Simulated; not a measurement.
# WS2, thickness series

Start from WS$_{2}$ in the 2H-MoS2 type structure (space group P6_3/mmc, No. 194; a = 3.1541 Å, c = 12.1373 Å; layered, stacked along the Cartesian z axis).

Free-standing slabs (3 atom(s) a layer) normal to the stacking axis with 15 Å of vacuum; in-plane cell relaxed.

Level of theory: PBE-D3(BJ) (plane waves to 420 eV, PAW, no spin-orbit coupling).

Question: Only one of these has a direct gap. Which?
(A) 3 layers
(B) 4 layers
(C) 1 layer

Answer: C, 1 layer. Computed: 4 layers: indirect, Γ → K–Γ (50 % along); 3 layers: indirect, Γ → K–Γ (50 % along); 1 layer: direct at K

With W present, leaving out spin-orbit coupling can change the band edges. Stability against distortions was not tested. Labels are those of the standard path for the cell's own space group.

The program is a first-principles code.
